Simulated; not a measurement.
## MgSe under a change: uniaxial strain ε_zz = −1.00 %

Base system: MgSe in the rock salt structure (space group Fm-3m, No. 225; a = 5.508 Å). Axes: x, y, z lie along the cube axes.

The change: the cell is compressed by 1.00 % along z with no lateral relaxation, atoms relaxed at fixed cell.

The values are results of PBE/PAW, scalar-relativistic without spin-orbit coupling, not measurements. Γ-centred 10×10×10 mesh, Fermi–Dirac width 0.05 eV.

The space group goes from Fm-3m (No. 225) to I4/mmm (No. 139) and the shortest interatomic distance shrinks by 0.028 Å (2.754 Å → 2.726 Å). The energy grows by 0.8 meV/atom and the pressure (mean of the normal stresses, compression positive) rises by 0.635 GPa, from 0.01 GPa to 0.64 GPa. The band gap shrinks by 0.03 eV, from 1.77 eV to 1.74 eV and the gap character amounts to indirect, Γ → M. The electron mass becomes 0.47 mₑ along k, 0.24 mₑ across (at X) (base: 0.48 mₑ along k, 0.24 mₑ across (at X)) and the valence-band top at Γ (three highest levels, from the VBM) goes from 0.00, 0.00, 0.00 eV to 0.00, 0.00, -0.05 eV. The stress (xx, yy, zz, yz, xz, xy; compression positive) comes out as (0.35, 0.35, 1.22, 0.00, 0.00, 0.00) GPa.

Final structure:

```
CELL_PARAMETERS angstrom
      0.00000     2.75402     2.72648
      2.75402     0.00000     2.72648
      2.75402     2.75402     0.00000
ATOMIC_POSITIONS crystal
  Mg 0.00000 0.00000 0.00000
  Se 0.50000 0.50000 0.50000
```

Cost of the whole job for the changed cell (relaxation, final SCF and bands): roughly 8 core-seconds.

Masses are band curvatures over ±0.01 Å⁻¹ around the edge. Along k means along the line from Γ to the band edge. No phonon test of stability was made. k-point labels follow each cell's own Brillouin zone.
